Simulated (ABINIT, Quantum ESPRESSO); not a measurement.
A Quantum ESPRESSO input for a self-consistent single point of MnAs (P6_3/mmc, 4 atoms in the cell) (DFT, PBE, plane waves, GBRV 1.5 ultrasoft (PBE) pseudopotentials):

```fortran
&control
  calculation = 'scf'
  prefix = 'pwscf'
  outdir = './tmp'
  pseudo_dir = './'
  verbosity = 'high'
  tprnfor = .true.
  tstress = .true.
/
&system
  ibrav = 4
  A = 3.70738200
  C = 5.65506600
  nat = 4
  ntyp = 2
  ecutwfc = 50
  ecutrho = 400
  occupations = 'smearing'
  smearing = 'fd'
  degauss = 0.0073499
  nspin = 2
  starting_magnetization(1) = 0.267
/
&electrons
  conv_thr = 1.0e-11
  mixing_beta = 0.3
/
ATOMIC_SPECIES
Mn    54.9380  mn_pbe_v1.5.uspp.F.UPF
As    74.9216  as_pbe_v1.uspp.F.UPF
ATOMIC_POSITIONS alat
Mn    0.00000000    0.00000000    0.00000000
Mn    0.00000000    0.00000000    0.76267646
As    0.50000000    0.28867514    1.14401470
As    0.00000000    0.57735027    0.38133823
K_POINTS automatic
7 7 4  0 0 0
```

Problem. Write the same calculation as an input for ABINIT.

Solution. One input that does it (others would too):

```
# MnAs, PseudoDojo nc-sr-05 PBE standard
pp_dirpath "./"
pseudos "Mn.upf, As.upf"
acell 7.0059366264 7.0059366264 10.6865259567
rprim
         1.0000000000   -0.0000000002    0.0000000000
        -0.4999999998    0.8660254039    0.0000000000
         0.0000000000    0.0000000000    1.0000000000
natom 4
ntypat 2
znucl 25 33
typat 1 1 2 2
xred
         0.0000000000    0.0000000000    0.0000000000
         0.0000000000    0.0000000000    0.5000000000
         0.6666666667    0.3333333333    0.7500000000
         0.3333333333    0.6666666667    0.2500000000
ecut 1306 eV
nsppol 2
spinat
      0 0 4
      0 0 4
      0 0 0
      0 0 0
occopt 3
tsmear 0.00367493
nband 43
kptopt 1
ngkpt 7 7 4
nshiftk 1
shiftk 0 0 0
nstep 50
tolvrs 1.0e-12
prtwf 0
prtden 0
enunit 2
```

Basis settings and potentials, where a program has them, do not carry over. This input uses DFT, PBE, plane waves, norm-conserving pseudopotentials (PseudoDojo nc-sr-05 PBE standard). Both were run: pressure -2.56 GPa in Quantum ESPRESSO and -1.73 in ABINIT; size of the net moment 1.56 μB/atom in Quantum ESPRESSO and 1.59 in ABINIT.

On Quantum ESPRESSO: the starting cell comes from a database of computed structures (which also holds hypothetical and non-ambient phases and stackings), without a prior relaxation at this level. Its lattice was rescaled by a random factor within 2.5 % of one. The magnetic order is the one reached from the typed start; others were not searched systematically.

On ABINIT: the starting cell comes from a database of computed structures (which also holds hypothetical and non-ambient phases and stackings), without a prior relaxation at this level. Its lattice was rescaled by a random factor within 2.5 % of one. The magnetic order is the one reached from the typed start; others were not searched systematically.
